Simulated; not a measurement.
Unnamed-code run on ScRu (Pm-3m, 2 atoms in the cell): self-consistent single point.

Method: r2SCAN, default PAW files made with PBE (plane waves; the unnamed code).

```
ScRu
1.0
    3.20300     0.00000     0.00000
    0.00000     3.20300     0.00000
    0.00000     0.00000     3.20300
Sc Ru
1 1
Cartesian
  1.60150   1.60150   1.60150
  0.00000   0.00000   0.00000
```

Reference input (self-consistent single point, DFT, r2SCAN, plane waves, default PAW files made with PBE): basis.ecutwfc = 500 eV; kpoints.mp_grid.grid = 10 10 10; hamiltonian.xc = r2scan; hamiltonian.pseudopotentials = {kind: paw} (the program's default PAW files); scf.occupations.method = cold; scf.occupations.width = 0.136 eV. This run's input differs from it in these lines:

Unnamed-code input:
```diff
@@ -12,3 +12,3 @@
 kpoints:
-  mp_grid: { grid: [10, 10, 10] }
+  mp_grid: { grid: [8, 8, 8] }
 hamiltonian:
```

Log, with long lists cut:

```
SCF iter   1: F=—  HF=-8032.396831 eV  |F-HF|=—  |Δ(HF+E_count)|=         —  Δρ=1.58e-2  dr2=1.22e-1  dr2_τ=2.86e-2  ethr=1.77e-3  ⟨swp⟩=4.5  Hψ=2501  notcnv=0
all-band conjugate gradients solve this SCF's bands
preconditioner: auto → none
SCF iter   2: F=—  HF=-8032.432247 eV  |F-HF|=—  |Δ(HF+E_count)|=   3.54e-2  S|Δr|=    0.00e0  Δρ=6.56e-3  dr2=7.03e-3  dr2_τ=3.87e-3  ethr=4.53e-4  ⟨swp⟩=2.0  Hψ=1055  notcnv=0  defer=11
   [... lines left out ...]
SCF iter   5: F=—  HF=-8032.432758 eV  |F-HF|=—  |Δ(HF+E_count)|=   5.84e-6  S|Δr|=    0.00e0  Δρ=3.01e-4  dr2=8.67e-6  dr2_τ=1.48e-6  ethr=1.98e-6  ⟨swp⟩=2.1  Hψ=736  notcnv=0  defer=11
SCF iter   6: F=—  HF=-8032.432768 eV  |F-HF|=—  |Δ(HF+E_count)|=   9.20e-6  S|Δr|=    0.00e0  Δρ=8.58e-5  dr2=1.39e-6  dr2_τ=1.34e-7  ethr=3.21e-8  ⟨swp⟩=2.7  Hψ=1093  notcnv=0  defer=11
SCF iter   7: F=-8032.432768 eV  HF=-8032.432768 eV  |F-HF|=9.19e-9  |Δ(HF+E_count)|=   4.08e-7  S|Δr|=    0.00e0  Δρ=1.11e-5  dr2=2.52e-8  dr2_τ=1.50e-9  ethr=3.70e-10  ⟨swp⟩=3.9  Hψ=2556  notcnv=0
SCF 1 converged in 7 iterations: F = -8032.432768 eV  dr2 = 2.52e-8
Stability not checked (fill_not_monotonic)
Free energy (F): -8032.432768 eV
Internal energy: -8032.441521 eV  (E = F + TS)
E sigma→0 (E₀):  -8032.435685 eV
Entropy (-TS):   0.008753 eV (4.376 meV/atom)
Fermi energy:    16.010157 eV
--- Forces (eV/Å), atoms counted from 1 ---
  atom   1  Sc     0.00000000     0.00000000     0.00000000
  atom   2  Ru     0.00000000     0.00000000    -0.00000000
--- Stress (GPa, compression-positive) ---
       -1.616227      -0.000000       0.000000
       -0.000000      -1.616227       0.000000
        0.000000       0.000000      -1.616227
  P = ⅓ Tr σ = -1.6162 GPa (-16.162 kbar)
  The stress holds the Pulay correction. Without it, at fixed plane waves, as pw.x and ABINIT print it: P = -1.7404 GPa
```

The run converged in 7 iterations. Against the reference run the free energy goes down by 8.3 meV/atom and the pressure stays at -1.62 GPa.

The starting cell comes from a database of published, mostly measured structures (it also holds non-ambient and calculated ones), without a prior relaxation at this level. Spin polarisation is off. The unnamed code's pressure includes its estimate of the finite-basis (Pulay) stress.
